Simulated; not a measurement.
# Converging the k-point mesh: a (111) slab of Be2B (cut from a parent of space group no. 225; 12 atoms in the cell)

```xyz
12
Lattice="3.2438 0.0000 0.0000 1.6219 2.8092 0.0000 0.0000 0.0000 23.2700" Properties=species:S:1:pos:R:3 pbc="T T T"
B      3.2438     1.8728     7.6621
B      0.0000     0.0000    10.3107
B      1.6219     0.9364    12.9593
B      3.2438     1.8728    15.6079
Be     0.0000     0.0000     8.3243
Be     1.6219     0.9364     7.0000
Be     1.6219     0.9364    10.9729
Be     3.2438     1.8728     9.6486
Be     3.2438     1.8728    13.6215
Be     0.0000     0.0000    12.2972
Be     0.0000     0.0000    16.2700
Be     1.6219     0.9364    14.9457
```

Method of the run: PBEsol, default PAW files made with PBE (plane waves).

Base settings: basis.ecutwfc = 420 eV; kpoints.mp_grid.grid = 11 11 1; hamiltonian.xc = pbesol; hamiltonian.pseudopotentials = {kind: paw} (the program's default PAW files); scf.occupations.method = fermi_dirac; scf.occupations.width = 0.1 eV.

Only quantities that move along the ladder and can be compared are tabulated.

The count of work is k-points × plane waves × bands × iterations; it is no time. 

The starting cell comes from a database of computed structures (which also holds hypothetical and non-ambient phases and stackings), without a prior relaxation at this level. The slab is cut from that crystal, and its faces are unrelaxed. Its lattice was rescaled by up to half a per cent. Spin polarisation is off, though cut faces can carry moments; the slab shows no gap. In the base run, forces exceed 1 eV/Å.

```tsv
kpoints.mp_grid.grid	free energy less the last step's (meV/atom)	largest difference of a force vector from the last step's (eV/Å)	count of work / last
2 2 1	167.76	0.787	0.029
3 3 1	-7.44	0.426	0.044
4 4 1	-11.75	0.277	0.051
5 5 1	-7.26	0.114	0.073
6 6 1	-0.03	0.076	0.090
7 7 1	-1.75	0.053	0.088
9 9 1	0.00	0.028	0.13
10 10 1	0.32	0.036	0.15
11 11 1	0.49	0.014	0.21
12 12 1	0.44	0.008	0.21
14 14 1	-0.10	0.008	0.26
16 16 1	0.03	0.008	0.33
19 19 1	-0.01	0.003	0.44
22 22 1	-0.01	0.001	0.57
26 26 1	0.00	0.001	0.77
30 30 1	0.00	0.000	1.0
```

Coarsest kpoints.mp_grid.grid that holds the forces within 0.01 eV/Å of the last step, with all finer ones: 12 12 1, at 0.21 of the last step's count of work; the step before is off by 0.014 eV/Å.

Coarsest kpoints.mp_grid.grid that holds the free energy within 1 meV/atom of the last step, with all finer ones: 9 9 1, at 0.13 of the last step's count of work; the step before is off by 1.8 meV/atom.

Keys are those of the program.
